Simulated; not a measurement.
Input and output of a self-consistent single point for a (001) slab of K3Sb (cut from a parent of space group no. 194; 8 atoms in the cell) (unnamed code).

Method: PBEsol, default PAW files made with PBE (plane waves; the unnamed code).

```yaml
crystal:
  lattice:
    - [6.05531, 0.00000, 0.00000]
    - [-3.02766, 5.24405, 0.00000]
    - [0.00000, 0.00000, 22.97970]
  atoms:
    - { symbol: K, position: [0.33333, 0.66667, 0.46158] }
    - { symbol: K, position: [0.66667, 0.33333, 0.53842] }
    - { symbol: K, position: [0.66667, 0.33333, 0.69538] }
    - { symbol: K, position: [0.33333, 0.66667, 0.30462] }
    - { symbol: K, position: [0.00000, 0.00000, 0.61690] }
    - { symbol: K, position: [0.00000, 0.00000, 0.38310] }
    - { symbol: Sb, position: [0.66667, 0.33333, 0.38310] }
    - { symbol: Sb, position: [0.33333, 0.66667, 0.61690] }
```

Reference input (self-consistent single point, DFT, PBEsol, plane waves, default PAW files made with PBE): basis.ecutwfc = 30.9 Ry; kpoints.mp_grid.grid = 4 4 1; hamiltonian.xc = pbesol; hamiltonian.pseudopotentials = {kind: paw} (the program's default PAW files); scf.occupations.method = fermi_dirac; scf.occupations.width = 0.0015 Ry. This run's input differs from it in these lines:

Unnamed-code input:
```diff
@@ -16,3 +16,3 @@
 basis:
-  ecutwfc: 30.9 Ry
+  ecutwfc: 26.1 Ry
 kpoints:
```

Output, abridged:

```
SCF iter   1: F=—  HF=-21914.781684 eV  |F-HF|=—  |Δ(HF+E_count)|=         —  Δρ=1.53e-3  dr2=5.08e-2  ethr=1.77e-3  ⟨swp⟩=14.2  Hψ=1045  notcnv=0  defer=1
all-band conjugate gradients solve this SCF's bands
preconditioner: auto → Resta (q_TF=auto, 1.903 Å⁻¹)
SCF iter   2: F=—  HF=-21914.783449 eV  |F-HF|=—  |Δ(HF+E_count)|=   1.76e-3  Δρ=7.83e-4  dr2=1.19e-2  ethr=6.04e-5  ⟨swp⟩=3.0  Hψ=356  notcnv=0  defer=17
   [... lines left out ...]
SCF iter   5: F=—  HF=-21914.789267 eV  |F-HF|=—  |Δ(HF+E_count)|=   3.77e-4  Δρ=3.81e-5  dr2=2.92e-5  ethr=4.77e-7  ⟨swp⟩=2.8  Hψ=350  notcnv=0  defer=17
SCF iter   6: F=—  HF=-21914.789543 eV  |F-HF|=—  |Δ(HF+E_count)|=   2.75e-4  Δρ=1.35e-5  dr2=3.28e-6  ethr=3.47e-8  ⟨swp⟩=2.8  Hψ=312  notcnv=0  defer=17
SCF iter   7: F=—  HF=-21914.789548 eV  |F-HF|=—  |Δ(HF+E_count)|=   5.06e-6  Δρ=3.90e-6  dr2=3.54e-7  ethr=3.90e-9  ⟨swp⟩=2.2  Hψ=292  notcnv=0  defer=17
SCF iter   8: F=-21914.789548 eV  HF=-21914.789548 eV  |F-HF|=1.95e-9  |Δ(HF+E_count)|=   6.28e-7  Δρ=2.27e-6  dr2=4.68e-8  ethr=1.19e-10  ⟨swp⟩=16.5  Hψ=1047  notcnv=0
SCF 1 converged in 8 iterations: F = -21914.789548 eV  dr2 = 4.68e-8
Free energy (F): -21914.789548 eV
Internal energy: -21914.789547 eV  (E = F + TS)
E sigma→0 (E₀):  -21914.789548 eV
Entropy (-TS):   -0.000001 eV (-0.000 meV/atom)
Fermi energy:    0.773787 eV
--- Forces (eV/Å), atoms counted from 1 ---
  atom   1  K      0.00000000    -0.00000000     0.04053565
  atom   2  K     -0.00000000     0.00000000    -0.04053565
  atom   3  K     -0.00000000     0.00000000    -0.07211145
  atom   4  K     -0.00000000    -0.00000000     0.07211145
  atom   5  K      0.00000000    -0.00000000    -0.03225622
  atom   6  K      0.00000000     0.00000000     0.03225622
  atom   7  Sb    -0.00000000    -0.00000000    -0.10525023
  atom   8  Sb     0.00000000     0.00000000     0.10525023
--- Stress (GPa, compression-positive) ---
       -0.505642      -0.000000      -0.000000
       -0.000000      -0.505642      -0.000000
       -0.000000      -0.000000      -0.072247
  P = ⅓ Tr σ = -0.3612 GPa (-3.612 kbar)
  The stress holds the Pulay correction. Without it, at fixed plane waves, as pw.x and ABINIT print it: P = -0.3935 GPa
```

The run converged in 8 iterations. Against the reference run the free energy rises by 1.1 meV/atom, the largest force stays at 0.105 eV/Å and the gap on the mesh stays at 0.497 eV.

The starting cell comes from a database of computed structures (which also holds hypothetical and non-ambient phases and stackings), without a prior relaxation at this level. The slab is cut from that crystal, and its faces are unrelaxed. Its lattice was rescaled by up to half a per cent. Spin-orbit coupling is off. The cutoff lies below the one recommended for these files.
